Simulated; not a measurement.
Li2S, response to strain

Consider Li$_{2}$S in the anti-fluorite structure (space group Fm-3m, No. 225).

```
Li2S
1.0
    0.00000     2.82746     2.82746
    2.82746     0.00000     2.82746
    2.82746     2.82746     0.00000
Li S
2 1
Direct
  0.25000   0.25000   0.25000
  0.75000   0.75000   0.75000
  0.00000   0.00000   0.00000
```

Cartesian axes are those of the cell as printed.

Strains are applied to the cell and any free atomic positions relax; under biaxial strain the out-of-plane vector relaxes too.

Level of theory: PBEsol/PAW, no spin-orbit coupling.

| biaxial strain, plane normal [111], relaxed out of plane (%) | out-of-plane strain (%) |
|---|---|
| 0 | 0.00 |
| 0.42 | -0.18 |
| 0.83 | ? |
| 1.25 | -0.54 |
| 1.67 | -0.72 |
| 2.08 | -0.89 |
| 2.5 | -1.07 |

Question: Fit ε⊥ = −νε + γε² (strains in %) to the rows shown and predict the withheld row.

Answer: Least squares on the printed values gives ν = 0.43 (the biaxial Poisson response) and γ = 0.003 (largest residual 0.00 %); this predicts -0.36 %, and the run gives -0.36 %, in agreement.

No phonon test of stability was made.
